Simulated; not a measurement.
The reference is KNbO$_{3}$ in the cubic perovskite structure (space group Pm-3m, No. 221; a = 3.986 Å).

Level of theory: PBEsol (PAW; 420 eV plane waves; no SOC).

For the base:

* **Density**: 4.72 g/cm³
* **Smallest direct gap**: 2.18 eV
* **Shortest interatomic distance**: 199.3 pm

The change: Ta takes the place of Nb on all its sites; the structure is relaxed again.

Tabulated Pauling electronegativity and covalent radius: Nb 1.60, 1.64 Å; Ta 1.50, 1.70 Å.

What does the calculation give for the density, smallest direct gap and shortest interatomic distance after the change?

The density increases by 2.31 g/cm³ (4.72 g/cm³ → 7.03 g/cm³); the smallest direct gap goes up by 0.57 eV, from 2.18 eV to 2.75 eV; the shortest interatomic distance is still 199.3 pm.

With Ta present, leaving out spin-orbit coupling can change the band edges. No phonon test of stability was made. Many cubic perovskites are stable only at high temperature; tilts and polar distortions were not tested. This is not the structure that KNbO3 has at room temperature and ambient pressure.
